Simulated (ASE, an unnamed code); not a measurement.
Li3OCl (antiperovskite; a metastable compound), cell Li24Cl8O8, with the crystal as the starting point [in the CHGNet run: it stayed crystalline; mean temperature 308 K (target 300 K); density 1.93 g/cm³, volume +4 % from the start crystal's], 300 K. 6 frames were taken from MD with the machine-learned potential CHGNet 0.3.0 (ASE) and computed both with PBE (unnamed code) and with the machine-learned potential CHGNet 0.3.0.

```json
{
  "plane_wave_cutoff": "420 eV",
  "k-points": "Γ only",
  "Fermi-Dirac width": "0.026 eV",
  "spin": "not polarised; no spin-orbit coupling"
}
```

The cell was prepared with CHGNet: settle: 800 steps of 1.5 fs, 300 K, Langevin with a Berendsen-type barostat every 10 steps; hold: 300 steps, 300 K, NVT (Langevin) at the mean cell. A crystal that survives a few picoseconds in a small periodic cell needn't be the stable phase at this temperature. Nuclei are classical, so zero-point motion is missing. On the run's last frame a denser k-mesh moved the forces by 0.026 eV/Å rms, the static pressure by -0.69 GPa and the free energy by -23 meV/atom, which is about how far such values are converged.

Problem. How well does the machine-learned potential reproduce the DFT forces, energies and pressure here?

Solution. 
| Item | Value |
|---|---|
| rms force component in DFT | 0.38 eV/Å |
| rms force difference, CHGNet less DFT | 0.094 eV/Å |
| relative force difference | 24 % |
| slope of CHGNet against DFT forces | 0.80 |
| rms difference of relative energies | 1.8 meV/atom |
| spread of DFT energies over the frames | 7.3 meV/atom |
| static pressure, CHGNet less DFT | +0.82 GPa |
| force difference by element | Cl 0.090, Li 0.092, O 0.102 eV/Å |
Forces are off by 24 % of their rms size. The potential was trained on another code's PBE and PBE+U relaxation paths of database crystals (MPtrj), so part of the difference may be that of settings. The Γ-only mesh doesn't explain the pressure offset: on one frame a denser k-mesh lowers the DFT pressure by 0.69 GPa, which would widen the offset, so its size is not converged here. The same change moves the forces by only 0.026 eV/Å rms.
